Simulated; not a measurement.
The work function (top / bottom face where they differ) in a series of structures.

Cell A: a slab of TiAl (P4/mmm) cut along (101), 17 atoms, rectangular cell of 2.82 × 9.92 Å (28.0 Å²), symmetry Pm, 8.9 Å thick under 16 Å of vacuum, in-plane vectors held at the crystal's; planes from bottom to top: Ti2Al2 × 4 | Cl; added, foreign or displaced atoms, above the top plane: Cl bound to 2 Ti at 2.42 Å and 1 Al at 2.56 Å; spin state with PBE: run without spin, k-point mesh 16×5×1.
```yaml
crystal:
  lattice:
    - [2.82370, 0.00000, 0.00000]
    - [0.00000, 9.91628, 0.00000]
    - [0.00000, 0.00000, 24.57237]
  atoms:
    - { symbol: Ti, position: [0.50000, 0.59656, 0.32662] }
    - { symbol: Al, position: [0.00000, 0.34556, 0.32246] }
    - { symbol: Ti, position: [0.50000, 0.43799, 0.41911] }
    - { symbol: Al, position: [0.00000, 0.18952, 0.42173] }
    - { symbol: Ti, position: [0.50000, 0.27917, 0.51778] }
    - { symbol: Al, position: [0.00000, 0.02783, 0.51645] }
    - { symbol: Ti, position: [0.50000, 0.11243, 0.61139] }
    - { symbol: Al, position: [0.00000, 0.86490, 0.60747] }
    - { symbol: Ti, position: [0.50000, 0.09913, 0.33027] }
    - { symbol: Al, position: [0.00000, 0.84747, 0.32203] }
    - { symbol: Ti, position: [0.50000, 0.93916, 0.42039] }
    - { symbol: Al, position: [0.00000, 0.68857, 0.41705] }
    - { symbol: Ti, position: [0.50000, 0.77723, 0.51033] }
    - { symbol: Al, position: [0.00000, 0.52802, 0.51157] }
    - { symbol: Ti, position: [0.50000, 0.61901, 0.60172] }
    - { symbol: Al, position: [0.00000, 0.38080, 0.61038] }
    - { symbol: Cl, position: [0.00000, 0.19819, 0.68375] }
```

Cell B: a slab of TiAl (P4/mmm) cut along (101), 9 atoms, rectangular cell of 2.82 × 4.96 Å (14.0 Å²), symmetry Pm, 8.8 Å thick under 16 Å of vacuum, in-plane vectors held at the crystal's; planes from bottom to top: TiAl × 4 | Cl; added, foreign or displaced atoms, above the top plane: Cl bound to 2 Ti at 2.44 Å and 1 Al at 2.52 Å; spin state with PBE: run without spin, k-point mesh 16×9×1.
```
CELL_PARAMETERS angstrom
      2.82370     0.00000     0.00000
      0.00000     4.95814     0.00000
      0.00000     0.00000    24.57237
ATOMIC_POSITIONS crystal
  Ti 0.50000 0.19563 0.32857
  Al 0.00000 0.69169 0.32225
  Ti 0.50000 0.87462 0.41943
  Al 0.00000 0.37636 0.41951
  Ti 0.50000 0.55645 0.51468
  Al 0.00000 0.05656 0.51340
  Ti 0.50000 0.22469 0.60851
  Al 0.00000 0.74923 0.60545
  Cl 0.00000 0.40438 0.68066
```

Cell C: a slab of TiAl (P4/mmm) cut along (101), 10 atoms, rectangular cell of 2.82 × 4.96 Å (14.0 Å²), symmetry Pm, 8.8 Å thick under 16 Å of vacuum, in-plane vectors held at the crystal's; planes from bottom to top: TiAl × 4 | Cl2; added, foreign or displaced atoms, above the top plane: Cl bound to 1 Al at 2.33 Å and 2 Ti at 2.39 Å; Cl bound to 1 Ti at 2.43 Å and 2 Al at 2.50 Å; spin state with PBE: run without spin, k-point mesh 16×9×1.
```
CELL_PARAMETERS angstrom
      2.82370     0.00000     0.00000
      0.00000     4.95814     0.00000
      0.00000     0.00000    24.57237
ATOMIC_POSITIONS crystal
  Ti 0.50000 0.19266 0.32814
  Al 0.00000 0.69034 0.32239
  Ti 0.50000 0.87767 0.41990
  Al 0.00000 0.37720 0.41884
  Ti 0.50000 0.55661 0.51469
  Al 0.00000 0.05486 0.51367
  Ti 0.50000 0.22312 0.60599
  Al 0.00000 0.73420 0.60622
  Cl 0.00000 0.40818 0.67477
  Cl 0.50000 0.91090 0.68230
```

Plane-wave PAW calculations with the program, its default PAW set, cutoff 420 eV, 500 eV for r2SCAN. The structures are at rest with PBE, within the held lattices; other levels are single points on them. Neutral cells; Fermi-Dirac smearing of at most 0.10 eV in the solids, energies taken to zero width. The lattices are those relaxed with PBE, so at other levels the solids can be strained, which adds to the spread. Cells are local rest points, mostly with their start's symmetry. Values are for these cell sizes. A dispersion term ran beside these levels; it doesn't touch the electrons. Vacuum level less Fermi level; the slabs are metallic.

**Question.** What does PBE give for the work function (top / bottom face where they differ) of each cell (eV)?

**Answer.** 
```
cell          PBE
----  -----------
A     4.34 / 4.31
B     4.27 / 4.30
C     4.55 / 4.29
```

With PBE the top face's value is lowest for B and highest for C.

**Question.** How do the other levels compare?

**Answer.** 
```json
[
 {"system": "A", "r2SCAN": "4.42 / 4.38"},
 {"system": "B", "r2SCAN": "4.32 / 4.38"},
 {"system": "C", "r2SCAN": "4.67 / 4.37"}
]
```

With r2SCAN the top face's value is lowest for B and highest for C.
